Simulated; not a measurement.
Substrate model: beta-cristobalite SiO2(111) with single silanols, 2x2 cell, lowest Si atoms H-capped and held; cell 10.3 x 10.3 Å at 60°; in-plane lattice constant set by hand; about 7 Å thick over the host's atoms, 24 atoms held. These are PBE-D3(BJ) (plane waves to 420 eV, PAW) values and carry that method's errors. Sampling: 1x1x1 k points. The slab states were run without spin polarisation. No spin-orbit coupling. Slab thickness, cell and mesh are as stated and are not converged limits. All energies are electronic energies at 0 K, without vibrations. Each state was relaxed from one prepared geometry.

End state of this step: HfCl4 exchanges a ligand with a surface O-H group and HCl forms. Atoms near the product:

```
atom     x (Å)  y (Å)   z (Å)
------  ------  -----  ------
Si(0)    5.100  8.996   7.610
Si(5)    4.804  5.994   6.627
O(16)    4.995  7.605   6.784
O(27)    3.314  5.594   7.128
O(29)    5.914  5.186   7.512
O(48)    4.817  8.611   9.194
H(49)    4.791  9.368   9.813
H(51)    4.313  7.282  10.074
O(52)    2.461  4.076   9.198
H(53)    2.884  4.742   9.777
Hf(a0)   8.601  4.221  10.877
Cl(a1)   3.945  6.342  10.949
Cl(a2)   6.979  4.409  12.512
Cl(a3)  10.090  6.012  11.045
Cl(a4)   9.784  2.219  11.184
```

Question: What energy does it take to move HCl into the gas, one a cell, with the surface relaxed behind it, and what are its closest contacts before it leaves?

Answer: 0.54 eV. Its closest contacts to the rest of the cell: H(51)...O(48) 1.67 Å, H(51)...H(49) 2.16 Å, Cl(a1)...H(53) 2.25 Å.

The cristobalite slab is an idealised model of a hydroxylated silica surface, not a relaxed bulk phase.
